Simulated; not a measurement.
System: BeI₂ (Ibam, No. 72). Method: r²SCAN (PAW).

Run with plane-wave cutoff 500 eV, 10×10×10 k mesh, Fermi–Dirac smearing 0.05 eV, scalar-relativistic PAW data made under PBE.

Cell (relaxed at this level):

```
CELL_PARAMETERS angstrom
     -3.15693     5.84247     3.04386
      3.15693    -5.84247     3.04386
      3.15693     5.84247    -3.04386
ATOMIC_POSITIONS crystal
  Be 0.25000 0.25000 0.00000
  Be 0.75000 0.75000 0.00000
  I  0.61429 0.28845 0.90273
  I  0.38571 0.71155 0.09727
  I  0.88571 0.78845 0.67416
  I  0.11429 0.21155 0.32584
```

Task: Predict the band gap.

Result: 
band gap: 4.42 eV (on the SCF k mesh)

Note: the volume lies 9 % above that of the published cell; the cell has widely spaced layers and the level no dispersion term, so their spacing and the moduli can rest on weak binding.

Spin–orbit coupling is not included; with these elements it can move the gap by several tenths of an eV or more.

The computed numbers hold no vibrational or temperature effects.

The program is a code for electronic structure.
